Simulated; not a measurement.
Start from Te (space group P3_121, No. 152; a = 4.317 Å, c = 5.955 Å; made of chains).

Method: Kohn–Sham DFT with the PBEsol functional, run with PAW and 420 eV plane waves, spin-orbit coupling left out.

Base values:

| Quantity | Result |
|---|---|
| Shortest interatomic distance | 2.908 Å |
| Density | 6.62 g/cm³ |
| Band gap | 0.009 eV (nearly closed) |
| Gap character | direct, at H |

It is then changed as follows: full substitution Te → Se, then cell and atoms are relaxed.

Predict the new shortest interatomic distance.

The shortest interatomic distance decreases by 0.471 Å, from 2.908 Å to 2.437 Å.

Estimate the effect on the density.

The density decreases by 1.180 g/cm³, from 6.62 g/cm³ to 5.43 g/cm³.

Estimate the effect on the band gap.

The band gap goes from nearly zero (0.009 eV) to 0.40 eV.

What does the calculation give for the gap character after the change?

The gap character changes from direct, at H, to indirect, L–H (83 % along) → H.

Spin-orbit coupling, missing from the scalar runs, can matter with Te. No phonon test of stability was made. No dispersion term is included in the PBEsol runs. A zero or small gap of Te can be the functional's error rather than a property of the material.
